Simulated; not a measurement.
# HfSiO4: O → F

The parent structure is HfSiO₄ (space group I4_1/amd, No. 141; a = 6.582 Å, c = 5.972 Å).

Now apply this change: full substitution O → F, then cell and atoms are relaxed.

Method: plane-wave PAW DFT at the r2SCAN level (unnamed code 500 eV), no spin-orbit coupling. Γ-centred 8×8×8 mesh, Fermi–Dirac width 0.05 eV, for the changed cell.

```tsv
quantity	base	changed	shift
lattice parameter a	6.582 Å	6.466 Å	-0.1154 Å
c/a ratio	0.907	1.292	+0.385
space group	I4_1/amd (No. 141)	I4_1/amd (No. 141)	–
shortest interatomic distance	1.623 Å	2.048 Å	+0.4256 Å
band gap (an upper bound: an edge found on the path is not a true extremum; the base alone)	6.01 eV	zero	–
```

Final structure:

```
HfSiF4
1.0
   -3.23322     3.23322     4.17878
    3.23322    -3.23322     4.17878
    3.23322     3.23322    -4.17878
F Si Hf
8 2 2
Direct
  0.06371   0.24695   0.81675
  0.68629   0.00305   0.68325
  0.31980   0.00305   0.31675
  0.43020   0.24695   0.18325
  0.75305   0.93629   0.18325
  0.99695   0.68020   0.68325
  0.99695   0.31371   0.31675
  0.75305   0.56980   0.81675
  0.50000   0.50000   0.00000
  0.25000   0.75000   0.50000
  0.75000   0.25000   0.50000
  0.00000   0.00000   0.00000
```

Spin-orbit coupling, missing from the scalar runs, can matter with Hf. Stability against distortions was not tested. As relaxed here, HfSiF4 is a hypothetical phase, not in the database extracts checked. The final runs are not spin-polarised. HfSiF4 changed shape or symmetry markedly on relaxing and may have left the parent's structure type. HfSiF4 has a high density of states at the Fermi level and may be magnetic at this level. The zero or small gap of HfSiF4 can change with the level of theory.
